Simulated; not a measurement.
YN (model structure, started from the GeS type, Fm-3m, No. 225, 8 atoms in the cell), treated with PBE-D3(BJ) (plane waves, PAW).

Numerical settings: plane-wave cutoff 520 eV, 4×10×10 k mesh (along the axes of the cell as run), Fermi–Dirac smearing 0.01 eV, scalar-relativistic PAW data made under PBE.

Cell (relaxed at this level):

```cif
data_N4Y4
_chemical_formula_sum 'Y4 N4'
_space_group_name_H-M_alt 'Fm-3m'
_space_group_IT_number 225
_space_group_name_Hall '-F 4 2 3'
_cell_length_a 4.86895
_cell_length_b 4.86895
_cell_length_c 4.86895
_cell_angle_alpha 90.000
_cell_angle_beta 90.000
_cell_angle_gamma 90.000
loop_
_atom_site_label
_atom_site_type_symbol
_atom_site_symmetry_multiplicity
_atom_site_Wyckoff_symbol
_atom_site_fract_x
_atom_site_fract_y
_atom_site_fract_z
_atom_site_occupancy
Y1 Y 4 b 0.50000 0.50000 0.50000 1
N1 N 4 a 0.00000 0.00000 0.00000 1
```

Q: Predict the band gap.

A: 
band gap: 0.17 eV (on the SCF k mesh)

Spin–orbit coupling is not included.

A model structure was made by putting elements into a prototype or built by hand; here it ended with the formula and space group of a phase in our tables.
